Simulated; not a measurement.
## Carrier properties of CdS (I-4m2)

Data:

```
CELL_PARAMETERS angstrom
      0.00000     2.87254     3.00692
      2.87254     0.00000     3.00692
      2.87254     2.87254     0.00000
ATOMIC_POSITIONS crystal
  Cd 0.00000 0.00000 0.00000
  S  0.25000 0.25000 0.25000
```

Method: PBEsol with spin-orbit coupling, rigid bands (plane waves, PAW). Condition of this run: uniaxial stress zz = -1 GPa (compression positive) (the target of the relaxation). How the cell was made: cell and atoms relaxed with PBEsol, then loaded as said.

```yaml
band_gap: 0.94 eV
electron conductivity mass (300 K, dilute): 0.123 (x), 0.123 (y), 0.131 (z) mₑ
hole conductivity mass (300 K, dilute): 0.70 (x), 0.70 (y), 0.87 (z) mₑ
effective density of states N_c (300 K): 1.0e18 cm⁻³
effective density of states N_v (300 K): 3.0e19 cm⁻³
density_of_states_mass_electrons: 0.119 mₑ
density_of_states_mass_holes: 1.13 mₑ
Seebeck coefficient, n-type 1e19 cm⁻³, 300 K: -78 μV/K
best n-type power factor at 300 K for τ = 10 fs (best axis; densities from 1e16 to 1e21 cm⁻³ tried, whether or not they can be reached): 1.34 μW/(cm·K²) at 3e18 cm⁻³
Seebeck coefficient, p-type 1e19 cm⁻³, 300 K: 348 μV/K
best p-type power factor at 300 K for τ = 10 fs (best axis; densities from 1e16 to 1e21 cm⁻³ tried, whether or not they can be reached): 12.9 μW/(cm·K²) at 3e20 cm⁻³
```

Rigid bands; masses and Seebeck coefficients take one relaxation time τ for all states and one kind of carrier; polarons and phonon drag are left out.
